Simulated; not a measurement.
Unnamed-code run on TiB₂ (P6mm, 3 atoms in the cell): self-consistent single point.

Level of theory: PBE (plane waves, PAW; the unnamed code).

The change in words: lattice scaled by 0.98; basis.ecutrho_ratio: default → 2. Reference geometry:
```xyz
3
Lattice="1.5074 -2.6109 0.0000 1.5074 2.6109 0.0000 0.0000 0.0000 3.2138" Properties=species:S:1:pos:R:3 pbc="T T T"
Ti     0.0000     0.0000     0.0500
B      1.5074     0.8703     1.6069
B      1.5074    -0.8703     1.6069
```

Reference input (self-consistent single point, DFT, PBE, plane waves, default PAW files): basis.ecutwfc = 420 eV; kpoints.mp_grid.grid = 13 13 10; hamiltonian.xc = pbe; hamiltonian.pseudopotentials = {kind: paw} (the program's default PAW files); scf.occupations.method = fermi_dirac; scf.occupations.width = 0.1 eV. This run's input differs from it in these lines:

Unnamed-code input:
```diff
@@ -3,5 +3,5 @@
   lattice:
-    - [1.507425, -2.610937, 0.000000]
-    - [1.507425, 2.610937, 0.000000]
-    - [0.000000, 0.000000, 3.213850]
+    - [1.477276, -2.558718, 0.000000]
+    - [1.477276, 2.558718, 0.000000]
+    - [0.000000, 0.000000, 3.149573]
   atoms:
@@ -12,2 +12,3 @@
   ecutwfc: 420.0 eV
+  ecutrho_ratio: 2
 kpoints:
```

Output (repeated stretches shortened):

```
SCF iter   1: F=—  HF=-2814.556155 eV  |F-HF|=—  |Δ(HF+E_count)|=         —  Δρ=3.28e-3  dr2=1.98e-3  ethr=1.77e-3  ⟨swp⟩=4.5  Hψ=8021  notcnv=0
all-band conjugate gradients solve this SCF's bands
preconditioner: auto → none
SCF iter   2: F=—  HF=-2814.555458 eV  |F-HF|=—  |Δ(HF+E_count)|=   6.96e-4  Δρ=1.76e-3  dr2=5.92e-4  ethr=1.10e-5  ⟨swp⟩=1.4  Hψ=2897  notcnv=0
SCF iter   3: F=—  HF=-2814.555309 eV  |F-HF|=—  |Δ(HF+E_count)|=   1.49e-4  Δρ=1.40e-4  dr2=3.84e-6  ethr=3.29e-6  ⟨swp⟩=2.9  Hψ=2765  notcnv=0
SCF iter   4: F=—  HF=-2814.555280 eV  |F-HF|=—  |Δ(HF+E_count)|=   2.96e-5  Δρ=4.89e-5  dr2=6.56e-7  ethr=2.13e-8  ⟨swp⟩=2.2  Hψ=2616  notcnv=0
iter 5 did not close the SCF: its close was put off for the readings that it lacked (scf_convergence_deferred on its scf_iter line)
SCF iter   5: F=-2814.555279 eV  HF=-2814.555279 eV  |F-HF|=5.95e-9  |Δ(HF+E_count)|=   2.45e-7  Δρ=9.04e-6  dr2=2.20e-8  ethr=3.65e-9  ⟨swp⟩=2.1  Hψ=2547  notcnv=0
SCF iter   6: F=-2814.555279 eV  HF=-2814.555279 eV  |F-HF|=6.73e-11  |Δ(HF+E_count)|=   3.08e-9  Δρ=1.58e-6  dr2=4.54e-10  ethr=1.22e-10  ⟨swp⟩=2.0  Hψ=5309  notcnv=0
SCF 1 converged in 6 iterations: F = -2814.555279 eV  dr2 = 4.54e-10
Free energy (F): -2814.555279 eV
Internal energy: -2814.543695 eV  (E = F + TS)
E sigma→0 (E₀):  -2814.549487 eV
Entropy (-TS):   -0.011584 eV (-3.861 meV/atom)
Fermi energy:    16.440516 eV
--- Forces (eV/Å), atoms counted from 1 ---
  atom   1  Ti    -0.00000000    -0.00000000    -0.90920594
  atom   2  B      0.00000000     0.00000000     0.45459453
  atom   3  B     -0.00000000    -0.00000000     0.45459453
--- Stress (GPa, compression-positive) ---
       24.563957       0.000000      -0.000000
        0.000000      24.563957      -0.000000
       -0.000000      -0.000000      18.929737
  P = ⅓ Tr σ = 22.6859 GPa (226.859 kbar)
  The stress holds the Pulay correction, which leaves out the density cutoff's part. Without it, at fixed plane waves, as pw.x and ABINIT print it …
settings of this run that can trade accuracy for cost: basis.ecutrho_ratio < 4. Do not mix this run's numbers with those of runs without the same settings …
```

The run converged in 6 iterations. Against the reference run the free energy rises by 40.4 meV/atom, the pressure goes from 4.31 to 22.69 GPa and the largest force goes from 0.756 to 0.909 eV/Å. The full log also holds: “WARN basis.ecutrho_ratio = 2 (ecutrho = 840 eV) is below the records' recommended cutoff”.

The starting cell has typed, rounded lattice constants, without a prior relaxation at this level. Its lattice was rescaled by up to half a per cent. One atom was moved a little off its site on purpose. For this run, on top of that: lattice scaled by 0.98. Spin polarisation is off. The unnamed code's pressure includes its estimate of the finite-basis (Pulay) stress. The cutoff lies below the one recommended for these files.
